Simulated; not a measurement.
PBE against PBEsol: MgO, uniaxial strain ε_xx = −0.91 %

Base system: MgO in the rock salt structure (space group Fm-3m, No. 225; a = 4.2539 Å). Axes: x, y, z lie along the cube axes.

(Cell as relaxed with PBE.)

Levels (PAW): PBE (420 eV, without spin-orbit coupling); PBEsol (420 eV, scalar-relativistic without spin-orbit coupling).

Each level relaxes its own structure.

```csv
base,PBE,PBEsol
volume per atom,9.62 Å³,9.35 Å³
lattice parameter a,4.254 Å,4.214 Å
band gap,4.46 eV,4.62 eV
```

One thing is altered: uniaxial strain ε_xx = −0.91 %, all other strain components held at zero; the atoms relax in the strained cell.

```csv
quantity,PBE,PBEsol
"stress (xx, yy, zz, yz, xz, xy; compression positive)","(2.57, 0.83, 0.83, 0.00, 0.00, 0.00) GPa",___
energy relative to the base (free energy F),+0.7 meV/atom,___
```

**Question.** Given the PBE results, estimate those of PBEsol.

**Answer.** 
- stress (xx, yy, zz, yz, xz, xy; compression positive), PBEsol: (2.82, 0.84, 0.84, 0.00, 0.00, 0.00) GPa
- energy relative to the base (free energy F), PBEsol: +0.8 meV/atom

The two differ in detail. Neither level is exact; PBEsol is the comparison here, not a measurement.

Whether these cells are dynamically stable was not tested. The base started in P3_121 and relaxed to Fm-3m at this level.
